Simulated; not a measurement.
MgO (R-3m), PBEsol, rigid bands: Condition of this run: uniaxial stress along [111] of -2 GPa (compression positive) (the target of the relaxation). band gap 4.56 eV, N_c = 5.38e18 cm⁻³ and N_v = 2.08e20 cm⁻³ at 300 K, conductivity masses of 0.350 mₑ (electrons) and 2.19 mₑ (holes). Take k_BT = 0.02585 eV.

Find the intrinsic carrier density and the intrinsic Fermi level.

n_i = √(N_c N_v) exp(−E_g/2k_BT) = 3.35e19 × exp(−88.19) = 1.7e-19 cm⁻³. The level lies (k_BT/2) ln(N_v/N_c) = 47 meV from mid-gap (positive towards the conduction band). Each 0.1 eV added to the gap lowers n_i by a factor of 6.9.

A film of it is 2 nm thick. Estimate the confinement energies in an infinite well.

ħ²π²/(2m t²) = 0.376 eV·nm²/(m/mₑ × t²) gives 269 meV for electrons and 42.9 meV for holes, so the gap would widen to about 4.87 eV. Finite barriers and nonparabolic bands lower this, and with several valleys or bands the heaviest mass along the normal sets the lowest level, not this average.

What thermal injection velocity √(2k_BT/πm) limits a ballistic channel?

9.09e6 cm/s for electrons and 3.64e6 cm/s for holes, a ratio of √(m_h/m_e) = 2.50, for dilute carriers.

Rigid, parabolic bands with the computed gap, which PBEsol puts far too low for MgO, so the real n_i is lower by many orders of magnitude; masses take one relaxation time for all states. Spin-orbit coupling is left out.
